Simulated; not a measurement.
**(Zr,Si)O2: Zr₇O₁₆Si**

A 24-atom cell of (Zr,Si)O2 started in the polar orthorhombic (Pca2_1) structure, site fractions Zr 0.875, Si 0.125, short-range order -0.14 among the nearest mixed sites of the first mixed sublattice (0 is random, a negative value favours unlike neighbours), space group P1 at the end, its cell sheared by up to 3° against the end member's.

Methods: PBE (plane waves to 420 eV, PAW); HSE06 (plane waves to 420 eV, PAW). Geometries and values that name no level are of the first. Spin–orbit coupling is left out; PBE gaps are too small against experiment. Its k-point mesh 4×2×4, Fermi–Dirac width 0.01 eV. HSE06 ran on meshes of its own (3×2×3); its edges and gaps are taken over the mesh and over extra points off it, mostly where PBE has its edges.

| Property | Value |
|---|---|
| volume per atom | 11.53 Å³ |
| O–Zr bonds (within 1.22 times the sum of covalent radii) | 2.196 Å on average, from 1.989 to 2.912 (49) |
| O–Si bonds (within 1.22 times the sum of covalent radii) | 1.678 Å on average, from 1.654 to 1.708 (4) |
| check of the structure type | not passed: over a tenth of the atoms count other neighbours than the ideal type within 1.2 times their shortest bond (scaled by covalent radii), so no mixing enthalpy is given |
| PBE gap over the mesh and listed points off it | 3.22 eV |
| HSE06 gap (3×2×3 mesh) | 4.78 eV |

```yaml
crystal:
  lattice:
    - [5.31583, -0.12134, 0.05840]
    - [-0.23179, 10.18606, 0.27202]
    - [0.05376, 0.13734, 5.11710]
  atoms:
    - { symbol: Zr, position: [0.53183, 0.37545, 0.26706] }
    - { symbol: Si, position: [0.51831, 0.91645, 0.31685] }
    - { symbol: Zr, position: [0.98100, 0.37426, 0.76586] }
    - { symbol: Zr, position: [0.94260, 0.86031, 0.79009] }
    - { symbol: Zr, position: [0.45237, 0.13690, 0.78810] }
    - { symbol: Zr, position: [0.49952, 0.64027, 0.72732] }
    - { symbol: Zr, position: [0.00091, 0.12998, 0.29867] }
    - { symbol: Zr, position: [0.04888, 0.63639, 0.23268] }
    - { symbol: O, position: [0.87759, 0.46300, 0.10705] }
    - { symbol: O, position: [0.78853, 0.95842, 0.13980] }
    - { symbol: O, position: [0.66070, 0.47233, 0.59857] }
    - { symbol: O, position: [0.60981, 0.97647, 0.60066] }
    - { symbol: O, position: [0.11867, 0.03328, 0.64612] }
    - { symbol: O, position: [0.17033, 0.53084, 0.57652] }
    - { symbol: O, position: [0.32478, 0.01457, 0.15393] }
    - { symbol: O, position: [0.36506, 0.52097, 0.07222] }
    - { symbol: O, position: [0.27218, 0.26536, 0.52368] }
    - { symbol: O, position: [0.36536, 0.77593, 0.40723] }
    - { symbol: O, position: [0.20314, 0.25233, 0.02345] }
    - { symbol: O, position: [0.22148, 0.75411, 0.92525] }
    - { symbol: O, position: [0.69956, 0.22852, 0.04516] }
    - { symbol: O, position: [0.73818, 0.71138, 0.00767] }
    - { symbol: O, position: [0.77255, 0.23431, 0.54402] }
    - { symbol: O, position: [0.83667, 0.73815, 0.51404] }
```
